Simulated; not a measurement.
Start from Ge in the diamond structure (space group Fd-3m, No. 227).

```
CELL_PARAMETERS angstrom
      0.00000     2.88111     2.88111
      2.88111     0.00000     2.88111
      2.88111     2.88111     0.00000
ATOMIC_POSITIONS crystal
  Ge 0.50000 0.50000 0.50000
  Ge 0.75000 0.75000 0.75000
```

Cartesian axes are those of the cell as printed.

Calculations: PBE (PAW; 420 eV plane waves; spin-orbit coupling left out), earlier PAW set.

Strains are applied to the cell and any free atomic positions relax; under biaxial strain the out-of-plane vector relaxes too.

One change was made to it. Results:

```tsv
quantity	base	after
pressure (mean of the normal stresses, compression positive)	0.0 GPa	2.0 GPa
volume per atom	23.92 Å³	23.16 Å³
energy relative to the base (free energy F)	0 meV/atom	+10 meV/atom
```

Task: What was done to the base?
A. biaxial strain −4.24 %, plane normal [110], relaxed out of plane
B. biaxial strain +1.70 %, plane normal [001], relaxed out of plane
C. biaxial strain −2.41 %, plane normal [001], relaxed out of plane
D. uniaxial strain ε_zz = +0.66 %

Result: C, biaxial strain −2.41 %, plane normal [001], relaxed out of plane. For comparison, the energy relative to the base in the other runs: biaxial strain +1.70 %, plane normal [001], relaxed out of plane gives +4.7 meV/atom; uniaxial strain ε_zz = +0.66 % gives +0.3 meV/atom; biaxial strain −4.24 %, plane normal [110], relaxed out of plane gives +40 meV/atom.

Whether these cells are dynamically stable was not tested.
